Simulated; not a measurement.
# NH2 on the 1x1 (100) surface of rock-salt TiN (cut with top plane N + Ti), one in a 2x2 cell, started at the site 'bridge N-Ti (span 2.1 Å)'

Host crystal: rock-salt TiN, a metal or without a clear band gap (PBE).

All values below come from PBE (plane waves to 420 eV, PAW).

Set-up: 35 atoms, 6.5 Å thick at the start under the adsorbate (thin: gaps and levels are the slab's own); mesh 5x5x1; 0.1 eV smearing; dipole correction on; 16 atoms held, the rest relaxed; no symmetry held; no spin, no spin-orbit, no U, no dispersion correction. At the end it is bonded to Ti. In PBE it is, or lies within 0.03 eV of, the lowest of the starts that converged.

The adsorption energy against NH3(g) − ½ H2(g) is -0.15 eV, the work function of the top face is 3.01 eV and the change of the work function is 0.19 eV. The change of the step from the bottom to the top vacuum level, against the clean slab is 0.15 eV, the energy released by relaxation is 1.85 eV and the height of the binding atom over the mean of the host atoms within 0.3 Å of the top one is 2.130 Å. The nearest host atoms of the binding atom is Ti at 1.95 Å, N at 3.02 Å, N at 3.02 Å and the largest move of a host atom comes out as 0.36 Å. The note is in the relaxation the adsorbate left its starting site by 1.1 Å and the cost is roughly 30 core-minutes.

A negative adsorption energy means that the adsorbate is more stable on the surface than in its reference.
